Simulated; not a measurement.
**A computed series for C: response to strain**

Base system: C in the diamond structure (space group Fd-3m, No. 227; a = 3.554 Å). Axes: x, y, z lie along the cube axes.

Strains are applied to the cell and any free atomic positions relax.

Method: PBEsol, PAW, 420 eV (without spin-orbit coupling).

Notes on the quantities. energy relative to the base: free energy F.

```
variant                      shortest interatomic distance  band gap  energy relative to the base                   gap character
---------------------------  -----------------------------  --------  ---------------------------  ------------------------------
base                                               1.539 Å   4.03 eV                   0 meV/atom                               –
tensor shear ε_xy = +1.43 %                        1.526 Å   3.88 eV                +8.2 meV/atom  indirect, Γ → Γ–X (75 % along)
tensor shear ε_xy = +1.71 %                        1.523 Å   3.82 eV                 +12 meV/atom  indirect, Γ → Γ–X (75 % along)
tensor shear ε_xy = +0.86 %                        1.531 Å   3.96 eV                +3.0 meV/atom  indirect, Γ → Γ–X (75 % along)
tensor shear ε_xy = +0.57 %                        1.534 Å   4.00 eV                +1.3 meV/atom  indirect, Γ → Γ–X (75 % along)
tensor shear ε_xy = +0.29 %                        1.536 Å   4.02 eV                +0.3 meV/atom  indirect, Γ → Γ–X (75 % along)
tensor shear ε_xy = +2.00 %                        1.521 Å   3.73 eV                 +16 meV/atom  indirect, Γ → Γ–X (88 % along)
```

No phonon test of stability was made. Labels are those of the standard path for the cell's own space group.
